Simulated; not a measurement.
PtS2 monolayer (PtS2 octahedral (1T)), on its own PBE lattice.

```xyz
3
Lattice="3.5413 0.0000 0.0000 -1.7707 3.0669 0.0000 0.0000 0.0000 20.4600" Properties=species:S:1:pos:R:3 pbc="T T T"
S      1.7707     1.0223     8.9881
Pt     0.0000     0.0000    10.2300
S      0.0000     2.0446    11.4719
```

Methods: PBE+D3(BJ) (plane waves to 420 eV, PAW); PBE+D3(BJ) with spin-orbit coupling (plane waves to 420 eV, PAW). Geometries and values that name no level are of the first. Values not marked SOC have no spin–orbit coupling; PBE gaps are too small against experiment. Its k-point mesh 12×12×1, Fermi–Dirac width 0.01 eV.

All levels ran on one geometry.

```
level       mesh  gap (eV)
-------  -------  --------
PBE      12×12×1      1.81
PBE+SOC  12×12×1      1.76
```
